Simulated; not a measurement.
Starting structure for the (100) surface of silicon, 1 pair of surface atoms bonded, Cl on 1 of 2 dangling bonds, none on a paired Si at depth 0.0 Å (bottom of the slab: built like the top, H on every dangling bond, free).

```
CELL_PARAMETERS angstrom
      7.73575     0.00000     0.00000
      0.00000     3.86787     0.00000
      0.00000     0.00000    32.00000
ATOMIC_POSITIONS crystal
  Si 0.35077 0.00000 0.29793
  Si 0.64923 0.00000 0.29793
  Si 0.25000 0.50000 0.34067
  Si 0.75000 0.50000 0.34067
  Si 0.50000 0.50000 0.38340
  Si 0.00000 0.50000 0.38340
  Si 0.50000 0.00000 0.42614
  Si 0.00000 0.00000 0.42614
  Si 0.75000 0.00000 0.46887
  Si 0.25000 0.00000 0.46887
  Si 0.75000 0.50000 0.51161
  Si 0.25000 0.50000 0.51161
  Si 0.00000 0.50000 0.55434
  Si 0.50000 0.50000 0.55434
  Si 0.00000 0.00000 0.59707
  Si 0.50000 0.00000 0.59707
  Si 0.25000 0.00000 0.63981
  Si 0.75000 0.00000 0.63981
  Si 0.35077 0.50000 0.68254
  Si 0.64923 0.50000 0.68254
  H  0.29793 0.00000 0.25348
  H  0.70207 0.00000 0.25348
  Cl 0.72528 0.50000 0.74652
```

Computed with PBE (plane waves to 420 eV, PAW).

Set-up: 23 atoms, 15.8 Å thick at the start with caps and adatoms; mesh 4x7x1; 0.025 eV smearing; dipole correction on; 4 atoms held, the rest relaxed; held to the start's symmetry, so lower structures may exist; spin-polarised, no spin-orbit, no U. Held atoms (counted from 1): 9, 10, 11, 12.

Question: Which atoms move most when this structure relaxes, how far, and what energy is gained?

Answer: the energy falls by 1.01 eV. It is one candidate, not shown to be the stable structure of the face. Moves over a fifth of the largest (Å, atoms counted from 1):

```
atom     Δx    Δy     Δz
----  -----  ----  -----
Cl23   0.16  0.00  -0.25
Si19  -0.04  0.00  -0.25
H21   -0.17  0.00   0.16
H22    0.18  0.00   0.16
Si20   0.05  0.00  -0.17
Si1   -0.05  0.00   0.14
Si2    0.06  0.00   0.14
Si5    0.00  0.00   0.11
Si6    0.00  0.00  -0.11
Si3    0.10  0.00  -0.01
Si4   -0.10  0.00  -0.01
Si15  -0.01  0.00   0.09
Si16   0.00  0.00  -0.08
Si18  -0.08  0.00   0.01
Si8    0.00  0.00  -0.07
Si7    0.00  0.00   0.06
```

Path of the relaxation:

```
step  E − E_final (eV)  largest force component (eV/Å)
----  ----------------  ------------------------------
1                1.006                           1.621
2                0.050                           0.355
3                0.004                           0.127
4                0.001                           0.024
5                0.001                           0.024
6                0.000                           0.012
```
